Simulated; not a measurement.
PBE against PBEsol: Ag, Co on a Ag site

The parent structure is an 8-atom supercell of Ag in the fcc (Cu type) structure (space group Fm-3m, No. 225; a = 4.1492 Å) at its relaxed geometry.

(Cell as relaxed with PBE.)

Levels (PAW, earlier PAW set): PBE (420 eV, without spin-orbit coupling); PBEsol (420 eV, no spin-orbit coupling).

Each level relaxes its own structure.

Perturbation: a neutral Co on a Ag site, atoms relaxed at fixed cell, starting from a slightly rattled geometry.

| quantity | PBE | PBEsol |
|---|---|---|
| pressure | -3.3 GPa | -4.3 GPa |
| largest displacement of a host atom from its site in the perfect cell | 0.00 Å | 0.00 Å |

PBE's pressure lies 1.0 GPa above PBEsol's; the host atoms' zero displacement is no test of either, since symmetry fixes every site in this small cell; around a dilute Co atom the neighbours could relax. Neither level is exact; PBEsol is the comparison here, not a measurement.

The magnetic state is the one reached from the starting moments; the real material's order can differ, and small cells can't hold many antiferromagnetic ones. In so small a cell the defect repeats every few ångströms: this is an ordered compound, not a dilute defect.
